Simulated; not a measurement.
BN (model structure, from the rocksalt type, Fm-3m, No. 225) was calculated with PBE0 form with 10 % exact exchange (PAW).

Run with plane-wave cutoff 460 eV, 12×12×12 k mesh, Fermi–Dirac smearing 0.01 eV, scalar-relativistic PAW data made under PBE.

The cell is the one relaxed with PBEsol. Conventional cell: a = 3.4826 Å, b = 3.4826 Å, c = 3.4826 Å, α = 90.00°, β = 90.00°, γ = 90.00°.

```
CELL_PARAMETERS angstrom
      0.00000     1.74129     1.74129
      1.74129     0.00000     1.74129
      1.74129     1.74129     0.00000
ATOMIC_POSITIONS crystal
  N  0.00000 0.00000 0.00000
  B  0.50000 0.50000 0.50000
```

Q: List the 5 lowest band energies at Γ above −25 eV (eV, relative to the valence band maximum), grouping those that round alike.

A: At Γ: -23.55, -1.01 (×3), 10.29.

Note: the cell keeps the symmetry of its start, so it can be a saddle point; cell and atoms aren't relaxed at this level (pressure 2.0 GPa).

A model structure was made by putting elements into a prototype or built by hand; it is no filed structure, need not be a known phase, and can be a saddle point held by its symmetry.
